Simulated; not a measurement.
Structure of amorphous B$_{24}$O$_{36}$ (periodic cell):

```yaml
crystal:
  lattice:
    - [8.89768, 0.00000, 0.00000]
    - [0.00000, 8.89768, 0.00000]
    - [0.00000, 0.00000, 8.89768]
  atoms:
    - { symbol: B, position: [0.00243, 0.48073, 0.67438] }
    - { symbol: B, position: [0.32326, 0.02863, 0.62133] }
    - { symbol: B, position: [0.30269, 0.08368, 0.05856] }
    - { symbol: B, position: [0.95431, 0.22545, 0.75545] }
    - { symbol: B, position: [0.00624, 0.85375, 0.30241] }
    - { symbol: B, position: [0.51947, 0.33673, 0.50111] }
    - { symbol: B, position: [0.55380, 0.01320, 0.95456] }
    - { symbol: B, position: [0.43778, 0.21161, 0.27911] }
    - { symbol: B, position: [0.38774, 0.30510, 0.73143] }
    - { symbol: B, position: [0.05103, 0.60419, 0.40694] }
    - { symbol: B, position: [0.19147, 0.56311, 0.16456] }
    - { symbol: B, position: [0.08228, 0.00853, 0.88885] }
    - { symbol: B, position: [0.14170, 0.74103, 0.94860] }
    - { symbol: B, position: [0.66843, 0.82666, 0.78105] }
    - { symbol: B, position: [0.69887, 0.21408, 0.35025] }
    - { symbol: B, position: [0.62538, 0.59756, 0.04830] }
    - { symbol: B, position: [0.76050, 0.18506, 0.94136] }
    - { symbol: B, position: [0.29079, 0.90285, 0.36753] }
    - { symbol: B, position: [0.82951, 0.61198, 0.86049] }
    - { symbol: B, position: [0.38495, 0.46015, 0.97119] }
    - { symbol: B, position: [0.52195, 0.77038, 0.56710] }
    - { symbol: B, position: [0.86982, 0.08078, 0.19569] }
    - { symbol: B, position: [0.30296, 0.76832, 0.72773] }
    - { symbol: B, position: [0.51107, 0.73632, 0.29262] }
    - { symbol: O, position: [0.91531, 0.93635, 0.21019] }
    - { symbol: O, position: [0.16464, 0.08697, 0.99484] }
    - { symbol: O, position: [0.77468, 0.59662, 0.00435] }
    - { symbol: O, position: [0.15189, 0.53328, 0.31284] }
    - { symbol: O, position: [0.37411, 0.80960, 0.27489] }
    - { symbol: O, position: [0.36054, 0.99430, 0.47383] }
    - { symbol: O, position: [0.05109, 0.85858, 0.90914] }
    - { symbol: O, position: [0.81831, 0.25978, 0.82042] }
    - { symbol: O, position: [0.40877, 0.30972, 0.39585] }
    - { symbol: O, position: [0.85169, 0.14134, 0.05556] }
    - { symbol: O, position: [0.04010, 0.57237, 0.55775] }
    - { symbol: O, position: [0.39542, 0.70029, 0.62384] }
    - { symbol: O, position: [0.02103, 0.32756, 0.66083] }
    - { symbol: O, position: [0.95533, 0.53587, 0.81348] }
    - { symbol: O, position: [0.34400, 0.16327, 0.68733] }
    - { symbol: O, position: [0.30320, 0.48067, 0.10100] }
    - { symbol: O, position: [0.48293, 0.38661, 0.64248] }
    - { symbol: O, position: [0.64623, 0.89239, 0.91805] }
    - { symbol: O, position: [0.26530, 0.91691, 0.71324] }
    - { symbol: O, position: [0.58240, 0.66931, 0.17613] }
    - { symbol: O, position: [0.95963, 0.71828, 0.35501] }
    - { symbol: O, position: [0.84167, 0.16823, 0.32193] }
    - { symbol: O, position: [0.41082, 0.98764, 0.00022] }
    - { symbol: O, position: [0.59209, 0.87770, 0.65613] }
    - { symbol: O, position: [0.66886, 0.30835, 0.46908] }
    - { symbol: O, position: [0.52907, 0.51511, 0.95889] }
    - { symbol: O, position: [0.14052, 0.91599, 0.35016] }
    - { symbol: O, position: [0.33286, 0.35922, 0.86562] }
    - { symbol: O, position: [0.25183, 0.68850, 0.85011] }
    - { symbol: O, position: [0.32329, 0.16892, 0.18619] }
    - { symbol: O, position: [0.76020, 0.70587, 0.75886] }
    - { symbol: O, position: [0.01335, 0.08461, 0.77433] }
    - { symbol: O, position: [0.57907, 0.73093, 0.43070] }
    - { symbol: O, position: [0.11938, 0.67654, 0.08655] }
    - { symbol: O, position: [0.58339, 0.15963, 0.25954] }
    - { symbol: O, position: [0.60793, 0.15633, 0.94173] }
```

Methods: PBE-D3(BJ), scalar-relativistic without spin-orbit coupling; r2SCAN, scalar-relativistic without spin-orbit coupling; PBE0, scalar-relativistic without spin-orbit coupling. Neutral PBE cell, which sets geometry, pressure and energy: sampling: a 2×2×2 Γ-centred mesh; Fermi-Dirac width 0.02 eV; no spin polarisation. Exact exchange is cut at the faces of this 9 Å cell, which leaves hybrid gaps a finite-size error.

The cell was made by melting and quenching with the CHGNet potential and then relaxed with DFT. O atoms were pushed apart under 1.9 Å during the dynamics, to hinder bonds among them. The hot cell started wider than the set density and was brought back towards it in steps. It is the lowest in DFT energy of 2 quenches. It is a model cell: composition and starting density were chosen by hand, and all elements were melted together. The geometry includes D3(BJ) dispersion. Its density started from a set value of 2.14 and ended at 1.97 g/cm³. Cooling (nominally 130 K/ps over its main leg) ran many orders faster than in experiment, which tends to leave more defects and strain. One small periodic cell is one sample of the glass; other quenches scatter about these values. The volume was free in the relaxation, at fixed shape.

Problem. Give the pressure, the energy against reference phases and the spacing of the highest filled and lowest empty levels.

Solution. 
```yaml
Pressure on a 2×2×2 Γ-centred mesh: 0.04 GPa
Largest force and stress component on that mesh (the relaxation ran on one k-point at (1/4, 1/4, 1/4)): 0.03 eV/Å and 1.1 GPa
Energy relative to B2O3 (P3_121) (lowest mix at this level among the phases computed, not always the ambient ones): 66 meV/atom
Gap on a 2×2×2 Γ-centred mesh (PBE): 5.94 eV
Gap at the zone centre (PBE): 6.05 eV
Gap at the zone centre (r2SCAN): 6.68 eV
Gap at the zone centre (PBE0): 8.64 eV
Distance between the nearest levels spread over more than a fifth of the atoms or a third of the atoms of their main element (six at least) (PBE, zone centre): 6.05 eV
```

Problem. At PBE and the zone centre, how localised are the states just below and above the Fermi level (participation number: the atoms over which a state spreads)?

Solution. The highest filled state is spread over 12.1 atoms' worth, largest on O31, with weights by element (charge in smoothed Voronoi cells) O 0.93, B 0.07. The lowest empty state is spread over 24.9 atoms' worth, largest on B2, with weights by element (charge in smoothed Voronoi cells) B 0.61, O 0.39.

Bonds are counted up to B-B 1.97 Å, B-O 1.62 Å, O-O 1.58 Å. Two cations that share two anions don't count as bonded, nor two that share one unless they lie closer than B-B 1.80 Å.

Added carriers, by PBE-D3(BJ), scalar-relativistic without spin-orbit coupling run with an electronic-structure code on one k-point at (1/4, 1/4, 1/4). Charged cells keep the cell fixed and stand in a uniform background, with no image correction, at a width of 0.01 eV; where the count is odd the moment is locked at 1 μB, unless the neutral cell bore moments. Each starts from the undistorted neutral geometry alone. PBE's self-interaction favours spread-out carriers, so it can miss traps that a hybrid finds.

Problem. What happens at PBE when the cell takes an extra electron and the atoms relax?

Solution. Relaxation lowers the charged cell by 0.72 eV. The largest moves are O51 0.45 Å, B10 0.43 Å, B18 0.33 Å, O45 0.26 Å. The level that holds the added charge spreads over 5.7 atoms' worth, most on B18 (weight 0.36): a localised (trapped) carrier, which neighbours of that atom can share. No bond crosses its cut-off with a change of over 0.15 Å. Made neutral again at that geometry, the cell lies +1.76 eV from the neutral start.

Problem. What happens at PBE when the cell takes a hole and the atoms relax?

Solution. Relaxation lowers the charged cell by 0.04 eV. The largest moves are O25 0.08 Å, O28 0.07 Å, O34 0.07 Å, O55 0.06 Å. The level that was emptied spreads over 20.5 atoms' worth, most on O45 (weight 0.11): a carrier spread over the cell. No bond crosses its cut-off with a change of over 0.15 Å. Made neutral again at that geometry, the cell lies +0.05 eV from the neutral start.
